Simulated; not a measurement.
V_Se+V_Se in monolayer 1H WSe2 (start: the Se site; Se 3.36 Å away, along c; 48-site cell, 3×3×1 Γ-centred sampling), charge 0. Calculation: PBE, PAW (plane waves to 420 eV).

- total energy of the defect cell: -330251.4756 eV
- total energy of the perfect cell: -341194.5462 eV
- μ(Se) in trigonal Se, atoms added −2: -5469.0792 eV
- Δμ(Se), Se-rich: 0.000 eV

Q: Work out the formation energy.

A: E_f = E(defect) − E(perfect) − Σ n μ = 10943.071 − (10938.158) = 4.91 eV.
